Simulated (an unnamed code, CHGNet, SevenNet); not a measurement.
# AgSbTe2 (R-3m, No. 166; start mp-12360): properties by level of theory

```csv
level (code),lattice parameter a (Å),lattice parameter c (Å)
CHGNet 0.3.0 (CHGNet),4.300,…
CHGNet-r²SCAN (CHGNet),4.273,…
SevenNet-0 (SevenNet),…,…
PBE-D4 (unnamed code),4.290,20.457
```

**Question.** Some entries are withheld; supply them.

**Answer.** 
- CHGNet 0.3.0 (CHGNet), lattice parameter c (Å): 21.474
- CHGNet-r²SCAN (CHGNet), lattice parameter c (Å): 21.597
- SevenNet-0 (SevenNet), lattice parameter a (Å): 4.365
- SevenNet-0 (SevenNet), lattice parameter c (Å): 20.975

Caveats: the relaxation could not lower the start's symmetry, so the cell can be a saddle point above a distorted one (CHGNet 0.3.0, CHGNet-r²SCAN, SevenNet-0, PBE-D4). The unnamed code's density-functional and Hartree–Fock values are scalar-relativistic unless marked +SOC, with PAW data made under PBE.

Static lattice: no zero-point or thermal effects.

A start named mp-… is a Materials Project structure, which can be a computed phase never made.

The unnamed code is a program for electronic structure.
